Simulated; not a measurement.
**Variants of one calculation on ZnGeP2 (I-42d, 8 atoms in the cell)**

```
ZnGeP2
1.0
   -2.66491     2.66491     5.25371
    2.66491    -2.66491     5.25371
    2.66491     2.66491    -5.25371
Zn Ge P
2 2 4
Direct
  0.75000   0.25000   0.50000
  0.00000   0.00000   0.00000
  0.25000   0.75000   0.50000
  0.50000   0.50000   0.00000
  0.12956   0.62500   0.00456
  0.37500   0.37956   0.50456
  0.62044   0.12500   0.99544
  0.87500   0.87044   0.49544
```

Base run A: PBE0, default PAW files made with PBE run with an electronic-structure code, self-consistent single point.

Its settings: basis.ecutwfc = 420 eV; kpoints.mp_grid.grid = 3 3 3; hamiltonian.xc = pbe0; hamiltonian.pseudopotentials = {kind: paw} (the program's default PAW files); scf.occupations.method = fermi_dirac; scf.occupations.width = 0.05 eV.

The starting cell comes from a database of computed structures (which also holds hypothetical and non-ambient phases and stackings), without a prior relaxation at this level. Its lattice was rescaled by a random factor within 2.5 % of one. In the base run, with a pressure of about 7 GPa the cell is away from its equilibrium volume at this level. The program's pressure includes its estimate of the finite-basis (Pulay) stress.

ΔF is the free energy per atom less that of run A. A dash stands where there is no value to compare (another energy zero or no entropy term, no result, no spin, no clean gap, or a mesh too coarse for one). Absolute energies have different zeros for different potentials, functionals, Hubbard and dispersion terms and are not compared across them.

Runs D sample the zone with one or two k-points, far too few for so small a cell. The shifted mesh of run F leaves out Γ, where both band edges of run A lie, so its gap on the mesh is not the crystal's gap.

Run A gave: pressure (GPa) 7.20; largest force (eV/Å) 0.044; gap on the mesh (eV) 2.592; k-points 6.

Runs:
- B: hamiltonian.xc: pbe0 → pbe [PBE]
- C: hamiltonian.xc: pbe0 → hse06 [HSE06]
- D: kpoints.mp_grid.grid: 3 3 3 → 1 1 1
- E: kpoints.mp_grid.grid: 3 3 3 → 2 2 2
- F: kpoints.mp_grid.grid: 3 3 3 → 2 2 2; kpoints.mp_grid.shift: default → 0.5 0.5 0.5
- G: scf.convergence.dr2_threshold: default (1e-07 eV) → 1e-06 eV
- H: scf.exx.singularity: default → wigner_seitz
- I: scf.self_checks: default → high
- J: scf.mixing.algorithm: default (the program chose MSR1) → broyden

Question: What does run E change against A?

Answer: The free energy goes up by 32.5 meV/atom, the pressure goes from 7.20 to 7.34 GPa, the largest force goes from 0.044 to 0.087 eV/Å and the gap on the mesh goes from 2.592 to 2.634 eV.

Question: What does run B change against A?

Answer: The pressure goes from 7.20 to 8.85 GPa, the largest force goes from 0.044 to 0.238 eV/Å and the gap on the mesh goes from 2.592 to 1.267 eV.

| run | ΔF (meV/atom) | pressure (GPa) | largest force (eV/Å) | gap on the mesh (eV) | k-points |
|---|---|---|---|---|---|
| A | 0.00 | 7.20 | 0.044 | 2.592 | 6 |
| B | – | 8.85 | 0.238 | 1.267 | 6 |
| C | – | 7.41 | 0.040 | 1.919 | 6 |
| D | 324.3 | 7.88 | 0.467 | 2.813 | 1 |
| E | 32.5 | 7.34 | 0.087 | 2.634 | 4 |
| F | 4.3 | 7.63 | 0.102 | 3.631 | 3 |
| G | 0.00 | 7.20 | 0.044 | 2.592 | 6 |
| H | – | 7.20 | 0.044 | 2.592 | 6 |
| I | 0.00 | 7.20 | 0.044 | 2.592 | 6 |
| J | 0.00 | 7.20 | 0.044 | 2.592 | 6 |

Keys are those of the program.
